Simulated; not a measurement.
Start from BN in the wurtzite structure (space group P6_3mc, No. 186; a = 2.5232 Å, c = 4.1751 Å).

Level of theory: plane-wave PAW DFT at the LDA level (unnamed code 420 eV), no spin-orbit coupling.

Strains are applied to the cell and any free atomic positions relax.

One change was made to it. Results:

```json
[
 {"quantity": "energy relative to the base (free energy F)", "base": "0 meV/atom", "after": "+2.3 meV/atom"},
 {"quantity": "smallest direct gap", "base": "8.29 eV", "after": "8.20 eV"},
 {"quantity": "mean deformation potential ΔEg/Δln V of the fundamental (indirect) gap, not of the direct gap above", "base": "–", "after": "+2.2 eV"},
 {"quantity": "electron mass", "base": "0.30 mₑ along c, 0.50 mₑ across (at K)", "after": "0.30 mₑ along c, 0.50 mₑ across (at K)"}
]
```

Which change produced these results?
(A) isotropic strain +3.00 %
(B) isotropic strain +1.20 %
(C) isotropic strain +0.60 %
(D) isotropic strain +2.40 %

C, isotropic strain +0.60 %. For comparison, the energy relative to the base in the other runs: isotropic strain +2.40 % gives +35 meV/atom; isotropic strain +1.20 % gives +9.1 meV/atom; isotropic strain +3.00 % gives +54 meV/atom.

Effective masses come from finite differences of ±0.01 Å⁻¹. Whether these cells are dynamically stable was not tested.
